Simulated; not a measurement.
Unnamed-code run on YBRh₃ (Pm-3m, 5 atoms in the cell): self-consistent single point.

Computed with PBEsol with spin-orbit coupling, PAW files made with PBE (plane waves; the unnamed code).

```
YBRh3
1.0
    4.17882     0.00000     0.00000
    0.00000     4.17882     0.00000
    0.00000     0.00000     4.17882
Y B Rh
1 1 3
Direct
  0.00000   0.00000   0.00000
  0.50000   0.50000   0.50000
  0.00000   0.50000   0.50000
  0.50000   0.00000   0.50000
  0.50000   0.50000   0.00000
```

Reference input (self-consistent single point, DFT, PBEsol, plane waves, PAW files made with PBE): kpoints.mp_grid.grid = 7 7 7; hamiltonian.xc = pbesol; hamiltonian.pseudopotentials = {kind: paw} (the program's default PAW files); scf.occupations.method = gaussian; scf.occupations.width = 0.136 eV. This run's input differs from it in these lines:

Unnamed-code input:
```diff
@@ -15,3 +15,6 @@
   xc: pbesol
-  pseudopotentials: { paw: { folder: ./paw }, kind: paw }
+  pseudopotentials: { paw: { folder: ./paw }, kind: paw_fr }
+magnetization:
+  noncollinear: true
+  spin_orbit: true
 scf:
```

Output, abridged:

```
SCF iter   1: F=—  HF=-22981.580761 eV  |F-HF|=—  |Δ(HF+E_count)|=         —  Δρ=2.02e-1  dr2=4.42e1  dr2_m=0.00e0 (ungated)  ethr=3.10e-3  |M|=0.00e0 ∫|m|=0.00e0 μB  |m|>n=0.0e0 m-floor=0.0e0 τ_xc=0.0e0  β_m=0.30  ⟨swp⟩=5.6  Hψ=3157  notcnv=0
all-band conjugate gradients solve this SCF's bands
preconditioner: auto → Kerker (q_TF=auto, 2.676 Å⁻¹)
spin=Noncollinear: Kerker preconditioning applied to the charge; magnetization (m_x, m_y, m_z) channels mix plain (no charge-response kernel on spin).
   [... lines left out ...]
SCF iter   8: F=—  HF=-22974.048508 eV  |F-HF|=—  |Δ(HF+E_count)|=   1.27e-5  Δρ=3.57e-5  dr2=1.68e-6  dr2_m=0.00e0 (ungated)  ethr=8.61e-8  |M|=0.00e0 ∫|m|=0.00e0 μB  |m|>n=0.0e0 m-floor=0.0e0 τ_xc=0.0e0  β_m=0.98  ⟨swp⟩=2.0  Hψ=1098  notcnv=0  defer=142
SCF iter   9: F=-22974.048508 eV  HF=-22974.048508 eV  |F-HF|=7.43e-9  |Δ(HF+E_count)|=   5.82e-7  Δρ=4.39e-6  dr2=1.31e-8  dr2_m=0.00e0 (ungated)  ethr=1.54e-10  |M|=0.00e0 ∫|m|=0.00e0 μB  |m|>n=0.0e0 m-floor=0.0e0 τ_xc=0.0e0  ⟨swp⟩=8.8  Hψ=3551  notcnv=0
SCF 1 converged in 9 iterations: F = -22974.048508 eV  dr2 = 1.31e-8
Magnetization: |M| = 0.0000 μB,  M = (+0.0000, +0.0000, +0.0000) μB
Absolute magnetization: 0.0000 μB (∫|m|)
  site 0: m = (+0.0000, +0.0000, +0.0000) μB, |m| = 0.0000 μB  (R = 1.22 Å)
  site 1: m = (+0.0000, +0.0000, +0.0000) μB, |m| = 0.0000 μB  (R = 0.86 Å)
  site 2: m = (+0.0000, +0.0000, +0.0000) μB, |m| = 0.0000 μB  (R = 0.86 Å)
  site 3: m = (+0.0000, +0.0000, +0.0000) μB, |m| = 0.0000 μB  (R = 0.86 Å)
  site 4: m = (+0.0000, +0.0000, +0.0000) μB, |m| = 0.0000 μB  (R = 0.86 Å)
Free energy (F): -22974.048508 eV
Internal energy: -22974.007603 eV  (E = F + TS)
E sigma→0 (E₀):  -22974.028055 eV
Entropy (-TS):   -0.040904 eV (-8.181 meV/atom)
Fermi energy:    17.367640 eV
--- Forces (eV/Å), atoms counted from 1 ---
  atom   1  Y      0.00000000    -0.00000000    -0.00000000
   [... zero for the other atoms too ...]
--- Stress (GPa, compression-positive) ---
       -3.964707       0.000000      -0.000000
        0.000000      -3.964707       0.000000
        0.000000       0.000000      -3.964707
  P = ⅓ Tr σ = -3.9647 GPa (-39.647 kbar)
  The stress holds the Pulay correction. Without it, at fixed plane waves, as pw.x and ABINIT print it: P = -4.0931 GPa
```

The run converged in 9 iterations. Against the reference run the pressure moves little (-3.99 to -3.96 GPa).

The starting cell comes from a database of computed structures (which also holds hypothetical and non-ambient phases and stackings), without a prior relaxation at this level. With a pressure of about -4 GPa the cell is away from its equilibrium volume at this level. The unnamed code's pressure includes its estimate of the finite-basis (Pulay) stress.
